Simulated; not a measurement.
The starting structures come from a database of crystals and need not be the phases stable at ambient conditions.

By PBEsol, the system below comes out a metal.

Without scattering a metal conducts by its projected Fermi surface.

Input:

```yaml
crystal:
  lattice:
    - [2.92789, 0.00000, 0.00000]
    - [-0.97596, 2.76044, 0.00000]
    - [0.97596, 1.38022, 2.34373]
  atoms:
    - { symbol: Au, position: [0.00000, 0.00000, 0.00000] }
```

Space group of this cell: Fmmm. The cell is strained (lengths across the current scaled by 1.02, ions clamped); by PBEsol its mean pressure is -13.3 GPa.

The current flows along the normal of the first two printed cell vectors. No spin-orbit coupling; the value is a mean over 0.1 eV about the Fermi level.

Predict the ballistic conductance per area from PBEsol.

0.82 × 10¹⁵ S/m² for both spins.
